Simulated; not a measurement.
```
TlBr
1.0
    2.16975    -6.07917     0.00000
    2.16975     6.07917     0.00000
    0.00000     0.00000     4.86637
Tl Br
2 2
Direct
  0.39055   0.60945   0.75000
  0.60945   0.39055   0.25000
  0.86371   0.13629   0.25000
  0.13629   0.86371   0.75000
```

Level of theory: PBEsol with spin-orbit coupling, rigid bands (plane waves, PAW). How the cell was made: cell and atoms relaxed with PBEsol.

Question: What conductivity effective mass do dilute holes have at 300 K?

Answer: 0.49 (x), 0.76 (y), 0.28 (z) mₑ.

Question: What conductivity effective mass do dilute electrons have at 300 K?

Answer: 0.31 (x), 0.30 (y), 0.25 (z) mₑ.

Question: And the band gap?

Answer: 1.63 eV at this level; semilocal functionals usually fall short of the measured gap.

Rigid bands, one relaxation time for all states, no polarons.

TlBr (Cmcm) is not the form stable at room temperature and pressure; it is a metastable, high-pressure, high- or low-temperature or hypothetical form.
